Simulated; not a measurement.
**What x(Al) = 0.5, 12 atoms, P1 does to GaN**

Consider GaN in the wurtzite structure (space group P6_3mc, No. 186; a = 3.2184 Å, c = 5.2432 Å).

The other end (x = 1) is AlN in the wurtzite structure (space group P6_3mc, No. 186): 10.65 Å³/atom, gap 4.03 eV.

Now apply this change: a fraction x = 0.5 of the Ga sites is given to Al, ordered in a cell of 12 atoms (starting symmetry P1) and fully relaxed.

Calculations: PBE (plane waves to 420 eV, PAW, scalar-relativistic without spin-orbit coupling). k-mesh 8×7×7 (Γ-centred); smearing 0.05 eV (Fermi–Dirac), for the changed cell.

The volume per atom drops by 0.56 Å³, from 11.76 Å³ to 11.20 Å³ and the band gap grows by 1.10 eV, from 1.71 eV to 2.81 eV. The gap character (in this cell's own zone, which can be folded) remains direct at Γ and the valence-band top at Γ (three highest levels, from the VBM) goes from 0.00, 0.00, -0.04 eV to 0.00, -0.05, -0.06 eV. The mixing energy is +5 meV/atom and the bowing parameter b of this ordering, from Eg = [1−x] Eg[0] + x Eg[1] − b x [1−x], comes out as 0.2 eV. The mean first-shell distances comes out as Ga–N 1.968 Å (end compound 1.967 Å), Al–N 1.908 Å (end compound 1.903 Å).

Final structure:

```
CELL_PARAMETERS angstrom
      5.49283     0.00000     0.00000
     -2.74636     4.75840     0.00000
     -2.74621    -1.58585     5.14029
ATOMIC_POSITIONS crystal
  Ga 0.66373 0.66694 0.99675
  Al 0.33426 0.00015 0.99848
  Ga 0.99880 0.33153 0.00059
  Al 0.33122 0.83378 0.49586
  Al 0.99796 0.16512 0.49952
  Ga 0.66712 0.49910 0.49843
  N  0.24787 0.46064 0.38509
  N  0.92815 0.80239 0.38022
  N  0.58290 0.11621 0.37251
  N  0.57081 0.95720 0.86797
  N  0.24718 0.28196 0.87269
  N  0.92920 0.63458 0.88071
```

Cost of the whole job for the changed cell (relaxation, final SCF and bands): around 8 core-minutes (rough).

Each cell is one ordered arrangement of few atoms, which overstates ordering effects compared with a random alloy. Stability against distortions was not tested. k-point labels follow each cell's own Brillouin zone.

The program is a code for electronic structure.
